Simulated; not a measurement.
Results of PBEsol (plane waves, PAW) for CsCl-type CuZn.

Numerical settings: plane-wave cutoff 520 eV, 22×22×22 k mesh, Fermi–Dirac smearing of the program's default width, no spin polarisation, scalar-relativistic PAW data made under PBE.

Computed at the level's own relaxed cell.

Elastic tensor (GPa, Voigt notation, ions relaxed):

```
  148.4   131.0   131.0     0.0     0.0     0.0
  131.0   148.4   131.0     0.0     0.0     0.0
  131.0   131.0   148.4     0.0     0.0     0.0
    0.0     0.0     0.0    96.4     0.0     0.0
    0.0     0.0     0.0     0.0    96.4     0.0
    0.0     0.0     0.0     0.0     0.0    96.4
```

Problem. Work out the Voigt, Reuss and Hill averages of the bulk and shear moduli, Young's modulus and Poisson's ratio from the printed constants.

Solution. K_V = [C11 + C22 + C33 + 2(C12 + C13 + C23)]/9 = [445.2 + 2 × 393.0]/9 = 136.8 GPa. G_V = [445.2 − 393.0 + 3 × 289.2]/15 = 61.3 GPa. From the compliances S = C⁻¹, K_R = 136.8 and G_R = 19.2 GPa. Hill means: K = 136.8, G = 40.2 GPa. E = 9KG/(3K + G) = 110 GPa, ν = (3K − 2G)/(6K + 2G) = 0.37, K/G = 3.40.

Computed values are for the static lattice.
